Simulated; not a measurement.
**AlP (model structure, within 0.1 Å of Fm-3m, No. 225, 8 atoms in the cell): properties by level of theory**

```
level (code)     bulk modulus B0 (GPa)  cohesive energy (eV/atom)
---------------  ---------------------  -------------------------
LDA                       111                        [?]
PBE                       102                       3.80
PBEsol                    [?]                       4.22
```

Some entries are withheld; supply them.


- LDA, cohesive energy (eV/atom): 4.59
- PBEsol, bulk modulus B0 (GPa): 109

Caveats: the bulk modulus is −V dP/dV from two relaxed cells at ±2 % in volume (LDA, PBE, PBEsol). The program's density-functional and Hartree–Fock values are scalar-relativistic unless marked +SOC, with PAW data made under PBE.

Unless a cell is named, each level is at its own relaxed cell (LDA 15.66, PBE 16.30, PBEsol 15.94 Å³/atom).

Free atoms are spin-polarised, in the lowest state found; at levels without +SOC their spin–orbit coupling is left out.

Computed values are for the static lattice.

A model structure was made by putting elements into a prototype or built by hand; it is no filed structure, need not be a known phase, and can be a saddle point held by its symmetry.
